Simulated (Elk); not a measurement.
How far to go with the basis cutoff: Al (Fm-3m, 1 atom in the cell)

```
Al
1.0
    0.00000     2.03107     2.03107
    2.03107     0.00000     2.03107
    2.03107     2.03107     0.00000
Al
1
Direct
  0.00000   0.00000   0.00000
```

Method: PBEsol, all-electron FP-LAPW, Elk's shipped species files, APW+lo basis with extra local orbitals in Elk.

Base settings: xctype = 22; rgkmax = 8; stype = 3; swidth = 0.00367493 Ha; ngridk = 10 10 10; gmaxvr = 14 1/bohr; nxlo = 2; lorbcnd = true; lmaxi = 2.

The second cell is the first with its lattice scaled by 0.98.

The mesh stays at the base's, so the ladder's end is converged at best in this setting alone.

Only quantities that move along the ladder and can be compared are tabulated.

The starting cell has typed, rounded lattice constants, without a prior relaxation at this level. Its lattice was rescaled by up to half a per cent. Values depend on the basis (sphere radii, cutoffs, local orbitals), which need not be converged.

```tsv
rgkmax	free energy less the last step's (meV/atom)	energy of the compressed cell less the first (meV/atom)
4.73	237.99	2.70
5.06	145.52	2.80
5.37	96.45	-0.79
5.66	64.78	0.05
5.93	46.70	-0.16
6.2	33.01	0.07
6.69	16.71	-0.22
7.16	8.68	-0.38
7.59	4.69	-0.35
8	2.44	-0.21
8.39	1.29	-0.25
8.76	0.65	-0.22
9.3	0.18	-0.20
9.8	-0.03	-0.21
10.58	0.00	-0.34
```

Coarsest rgkmax that holds the free energy within 0.5 meV/atom of the last step, with all finer ones: 9.3; the step before is off by 0.65 meV/atom.

Coarsest rgkmax that holds the energy of the compressed cell less the first within 1 meV/atom of the last step, with all finer ones: 5.37; the step before is off by 3.1 meV/atom.

The energy difference between the two cells stays within 1 meV/atom of the last step's from 5.37 on, the total only from 8.76 on: much of the error is common to both cells and cancels.

Two neighbours can agree and both be off: 4.73 and 5.06 differ by 0.10 meV/atom in the energy of the compressed cell less the first, yet lie about 3.1 meV/atom from the last step.
